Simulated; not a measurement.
Base system: YCo5 (space group P6/mmm, No. 191; a = 4.8386 Å, c = 3.8953 Å; ferromagnetic).

All numbers come from Kohn–Sham DFT with the PBEsol functional, run with PAW and 420 eV plane waves, scalar-relativistic without spin-orbit coupling.

Before the change:

| Item | Value |
|---|---|
| c/a ratio | 0.805 |

The change: spin polarisation is switched off and the cell is relaxed again.

**Question.** Predict the new c/a ratio and energy relative to the base.

**Answer.** The c/a ratio shrinks by 0.008 to 0.797; the energy increases by 0.08 eV/atom.

The base has the ferromagnetic order of the real material. Whether these cells are dynamically stable was not tested. Spin-polarised in the final run: base; the other runs are not.
